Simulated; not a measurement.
Relaxed 16-atom cells of (Ru,Os) in the hexagonal close-packed type, of low symmetry and near-random order, with the end members in the same type and cell. Left out are ordered and sheared cells and those that changed their type; one cell stands for each fraction.

Level of theory: r2SCAN (plane waves to 500 eV, PAW). Spin–orbit coupling is left out; the runs are not spin-polarised.

```csv
cell,fraction of Os,volume (Å³/atom)
Ru,0,13.49
OsRu7,0.1250,13.56
OsRu3,0.2500,withheld
OsRu,0.5000,13.76
Os3Ru,0.7500,13.89
Os7Ru,0.8750,13.95
Os,1,14.02
```

Question: Fit y = y0 + (y1 − y0) x − b x (1 − x), with y0 and y1 the end rows to the rows shown by least squares, with x the second column and y the third, and predict the withheld row.

Answer: The fit gives b = -0.01, with a root-mean-square miss of 0.002 on the rows shown. At x = 0.2500 it predicts 13.63, and the run gives 13.63: they agree within the rounding of the rows. The bowing b is itself no larger than that rounding can make it, so the volume is linear in x to the digits shown.
